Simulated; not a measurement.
## Effect of Mg → Zr on Mg

Consider Mg in the hcp (Mg type) structure (space group P6_3/mmc, No. 194; a = 3.1731 Å, c = 5.1827 Å).

Perturbation: every Mg is replaced by Zr; the structure is relaxed again.

All numbers come from r2SCAN/PAW, no SOC. k-mesh 16×16×9 (Γ-centred); smearing 0.05 eV (Fermi–Dirac), for the changed cell.

- Density: 6.45 g/cm³ (base 1.79 g/cm³)
- c/a ratio: 1.587 (base 1.633)
- Space group: P6_3/mmc (No. 194) (base P6_3/mmc (No. 194))
- Shortest interatomic distance: 3.185 Å (base 3.173 Å)
- Band gap: zero (base zero)

The shape of the Mg cell still depends on the k-mesh: a 12×12×6 mesh gives a = 3.189 Å and c = 5.123 Å, against 3.173 Å and 5.183 Å on the final 17×17×9 mesh. The small change in shortest distance is therefore not resolved, and the change in c/a is only rough.

Stability against distortions was not tested. All final runs are without spin polarisation.
